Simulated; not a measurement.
Take HgTe in the zinc blende structure (space group F-43m, No. 216; a = 6.6507 Å) as the base. Axes: x, y, z lie along the cube axes.

Structures relaxed with the program, PBE, PAW, cutoff 420 eV, spin-orbit coupling left out.

Base:

Simulated powder pattern, Cu Kα1, λ = 1.54056 Å (kinematic, ideal powder, no thermal factors, no anomalous dispersion; the 10 strongest lines at most, above 2 %, up to 2θ = 90°):

```json
[
 {"2θ (°)": "23.14", "I/Imax (%)": "100", "hkl": "(111)"},
 {"2θ (°)": "26.79", "I/Imax (%)": "5.4", "hkl": "(200)"},
 {"2θ (°)": "38.25", "I/Imax (%)": "78", "hkl": "(220)"},
 {"2θ (°)": "45.18", "I/Imax (%)": "52", "hkl": "(311)"},
 {"2θ (°)": "55.20", "I/Imax (%)": "14", "hkl": "(400)"},
 {"2θ (°)": "60.64", "I/Imax (%)": "22", "hkl": "(331)"},
 {"2θ (°)": "69.14", "I/Imax (%)": "28", "hkl": "(422)"},
 {"2θ (°)": "74.00", "I/Imax (%)": "16", "hkl": "(333)"},
 {"2θ (°)": "81.87", "I/Imax (%)": "9.0", "hkl": "(440)"},
 {"2θ (°)": "86.50", "I/Imax (%)": "17", "hkl": "(531)"}
]
```

After one change:

Simulated powder pattern, Cu Kα1, λ = 1.54056 Å (kinematic, ideal powder, no thermal factors, no anomalous dispersion; the 10 strongest lines at most, above 2 %, up to 2θ = 90°):

```csv
2θ (°),I/Imax (%)
22.84,95
23.47,97
37.47,27
38.26,100
39.06,24
44.68,36
45.01,19
45.72,31
55.23,17
68.12,19
```

Name the change that was made.
A. tensor shear ε_xy = +2.00 %
B. tensor shear ε_xy = +0.29 %
C. tensor shear ε_xy = +0.57 %
D. tensor shear ε_xy = +1.71 %

A, tensor shear ε_xy = +2.00 %. Its volume per atom is 36.76 Å³ against 36.77 Å³, and its space group is Imm2 (No. 44).

The cells carry an imposed strain or load. Stability against distortions was not tested. All final runs are without spin polarisation.
